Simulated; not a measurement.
This concerns the formation energy of AgSi2 (Fm-3m) from the elements. Reaction: 2 Si (diamond) + Ag (fcc) → AgSi2 (Fm-3m). Negative: the products are lower in energy. The value is per atom of the solid.

AgSi2 (Fm-3m), 3 atoms in the cell; this is a structure built by hand that this text hasn't matched to a measured one, k-point mesh 10×10×10 on the run's own vectors.
```yaml
crystal:
  lattice:
    - [0.00000, 3.03705, 3.03705]
    - [3.03705, 0.00000, 3.03705]
    - [3.03705, 3.03705, 0.00000]
  atoms:
    - { symbol: Ag, position: [0.00000, 0.00000, 0.00000] }
    - { symbol: Si, position: [0.75000, 0.75000, 0.75000] }
    - { symbol: Si, position: [0.25000, 0.25000, 0.25000] }
```

Si (diamond, Fd-3m), 2 atoms in the cell, k-point mesh 10×10×10 on the run's own vectors. Conventional cell: a = b = c = 5.4700 Å, α = β = γ = 90.00°.

Ag (fcc, Fm-3m), 1 atom in the cell, k-point mesh 26×26×26 on the run's own vectors. Conventional cell: a = 4.148 Å, b = 4.148 Å, c = 4.148 Å, α = 90.00°, β = 90.00°, γ = 90.00°.

All numbers come from an electronic-structure code, plane waves with PAW, the program's default PAW set, cutoff 500 eV. The structures are at rest with PBE; other levels are single points on them. Neutral cells; Fermi-Dirac smearing of at most 0.10 eV in the solids, energies taken to zero width. The lattices are those relaxed with PBE, so at other levels the solids can be strained. A dispersion term (D3(BJ), or D4 for r2SCAN) was computed beside these levels and is taken off wherever the name lacks it. No zero-point or thermal terms.

### Question
Predict the value from r2SCAN.

### Answer
0.64 eV/atom, for 2 Si (diamond) + Ag (fcc) → AgSi2 (Fm-3m).
